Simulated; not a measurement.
```yaml
crystal:
  lattice:
    - [3.21729, 0.00000, 0.00000]
    - [-1.60864, 2.78625, 0.00000]
    - [0.00000, 0.00000, 18.36543]
  atoms:
    - { symbol: Ga, position: [0.00000, 0.00000, 0.99987] }
    - { symbol: N, position: [0.00000, 0.00000, 0.10725] }
    - { symbol: Ga, position: [0.66667, 0.33333, 0.14259] }
    - { symbol: N, position: [0.66667, 0.33333, 0.25006] }
    - { symbol: Ga, position: [0.33333, 0.66667, 0.28554] }
    - { symbol: N, position: [0.33333, 0.66667, 0.39300] }
    - { symbol: Ga, position: [0.00000, 0.00000, 0.42856] }
    - { symbol: N, position: [0.00000, 0.00000, 0.53593] }
    - { symbol: Ga, position: [0.33333, 0.66667, 0.57135] }
    - { symbol: N, position: [0.33333, 0.66667, 0.67873] }
    - { symbol: Ga, position: [0.00000, 0.00000, 0.71406] }
    - { symbol: N, position: [0.00000, 0.00000, 0.82152] }
    - { symbol: Ga, position: [0.66667, 0.33333, 0.85709] }
    - { symbol: N, position: [0.66667, 0.33333, 0.96445] }
```

All values below come from PBE (plane waves to 420 eV, PAW). No spin–orbit coupling; PBE gaps are too small against experiment. Its k-point mesh 9×9×2, Fermi–Dirac width 0.01 eV.

**Question.** Which polytype is this, and how does it compare with the cubic form?

**Answer.** GaN 7H (hcchhch), stacking ACBABAC, hexagonality 57 %, space group P3m1 (a stacking that need not occur in nature); -3.1 meV/atom against 3C, layer spacing over a = 0.8155 (ideal 0.8165).
